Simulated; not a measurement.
# How the band gap of AlN (Fm-3m, No. 225, 2 atoms in the cell; start mp-1330; rocksalt, the high-pressure phase; at ambient pressure AlN is wurtzite) moves with the method

No measured value is used here.

```csv
level (code),value (eV),cell (Å³/atom)
LDA,4.71 (indirect),8.07
PBEsol,4.55 (indirect),8.27
r²SCAN-D4,5.61,8.16
PBE0,?,8.27
G0W0@HSE06,7.11 ± 0.002 (indirect),8.28
```

Task: Complete the blanks.

Result: 
- PBE0, value (eV): 6.77 (indirect)

Computed values are for a static lattice.  A ± on a computed value is a rough bar: the spread of its extrapolation, a floor set from checks against published values, or a statistical error. r²SCAN-D4: the gap is read on the k mesh or supercell of the run alone and can be too large. r²SCAN-D4: the relaxation could not lower the start's symmetry, so the cell can be a saddle point above a distorted one. G0W0@HSE06: GW on a hybrid start was not checked against another program. Values are at the PBEsol cell; LDA at the level's own relaxed cell; r²SCAN-D4 at the level's own relaxed cell. Cutoffs and k meshes differ between the levels. The program's density-functional and Hartree–Fock values are scalar-relativistic unless marked +SOC, with PAW data made under PBE.

A start named mp-… is a Materials Project structure, which need not be a measured phase.
